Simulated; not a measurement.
## Pressure series in Be2C

Base system: Be₂C (space group Fm-3m, No. 225).

Be₂C is modelled in the cubic space group Fm-3m (No. 225), Pearson symbol cF12. Conventional cell: a = b = c = 4.311 Å, α = β = γ = 90.00°. Be on 8c has 4 C at 1.867 Å and 6 Be at 2.155 Å. C on 4a sees 8 Be at 1.867 Å (cubic). (Neighbours: up to the widest gap in distance over summed covalent radii, below 1.35, at either atom; cation-cation and far metal-metal contacts left out.)
(The calculation used a cell of 3 atoms; values per cell refer to that cell.)

Cell and atoms are relaxed at each pressure.

All numbers come from Kohn–Sham DFT with the PBEsol functional, run with PAW and 420 eV plane waves, spin-orbit coupling left out.

```tsv
variant	volume per atom	smallest direct gap	width of the top valence band
base	6.67 Å³	4.12 eV	5.96 eV
pressure −2 GPa	6.74 Å³	(withheld)	5.93 eV
pressure 0.9 GPa	6.65 Å³	4.12 eV	5.98 eV
pressure 2.1 GPa	6.61 Å³	(withheld)	6.00 eV
pressure 4.5 GPa	6.54 Å³	4.16 eV	6.04 eV
pressure 9 GPa	6.41 Å³	4.19 eV	6.12 eV
pressure 15 GPa	6.25 Å³	4.23 eV	6.21 eV
pressure 22.5 GPa	6.08 Å³	4.29 eV	6.32 eV
pressure 30 GPa	5.93 Å³	4.33 eV	6.42 eV
```

Question: Some entries are withheld; estimate them.

Answer: 
- pressure −2 GPa, smallest direct gap: 4.10 eV
- pressure 2.1 GPa, smallest direct gap: 4.14 eV

Load acts through the strain it causes; cell and atoms are relaxed under it. No phonon test of stability was made. No other phases were tried under pressure.
